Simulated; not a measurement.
Starting structure for a constructed model of the (100) surface of fcc Ir, a layer of W in place of the second plane (bottom of the slab: a bare face, its two planes held).

```
CELL_PARAMETERS angstrom
      2.73720     0.00000     0.00000
      0.00000     2.73720     0.00000
      0.00000     0.00000    26.00000
ATOMIC_POSITIONS crystal
  Ir 0.50000 0.50000 0.30905
  Ir 0.00000 0.00000 0.38349
  Ir 0.50000 0.50000 0.45793
  Ir 0.00000 0.00000 0.53237
  W  0.50000 0.50000 0.61166
  Ir 0.00000 0.00000 0.69095
```

Level of theory: PBE (plane waves to 420 eV, PAW).

Model: 6-atom slab, 9.9 Å thick at the start (thin: gaps and levels are the slab's own), 14x14x1 mesh, Fermi-Dirac 0.1 eV, dipole correction, 2 atoms held, the rest relaxed; start symmetry kept, larger cells not searched; no spin, no spin-orbit, no U. Held atoms (counted from 1): 1, 2.

Question: Which atoms move most when this structure relaxes, how far, and what energy is gained?

Answer: the energy falls by 0.33 eV. It is one candidate, not shown to be the stable structure of the face. Moves over a fifth of the largest (Å, atoms counted from 1):

```tsv
atom	Δx	Δy	Δz
Ir6	0.00	0.00	-0.29
W5	0.00	0.00	-0.07
```

Path of the relaxation:

```csv
step,E − E_final (eV),largest force component (eV/Å)
1,0.327,2.026
2,0.047,0.957
3,0.012,0.401
4,0.000,0.054
5,0.000,0.003
```
